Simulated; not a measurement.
We consider antifluorite Be2C, described by PBEsol (plane waves, PAW).

Settings: plane-wave cutoff 520 eV, 14×14×14 k mesh, Fermi–Dirac smearing 0.01 eV, scalar-relativistic PAW data made under PBE.

Cell (relaxed at this level):

Space group Fm-3m (No. 225); a = b = c = 4.3106 Å, α = β = γ = 90.00°

| atom | site | symmetry | x | y | z |
|---|---|---|---|---|---|
| Be | 8c | -43m | 0.2500 | 0.2500 | 0.2500 |
| C | 4a | m-3m | 0.0000 | 0.0000 | 0.0000 |
(The calculation used a cell of 3 atoms; values per cell refer to that cell.)

Question: Estimate the bulk modulus, band gap, smallest direct gap on the k points sampled and pressure derivative B′ of the bulk modulus that the calculation returns.

Answer: 
- bulk modulus: 206 GPa
- band gap: 1.08 eV (indirect)
- smallest direct gap on the k points sampled: 4.12 eV
- pressure derivative B′ of the bulk modulus: 3.5

The computed numbers hold no vibrational or temperature effects.
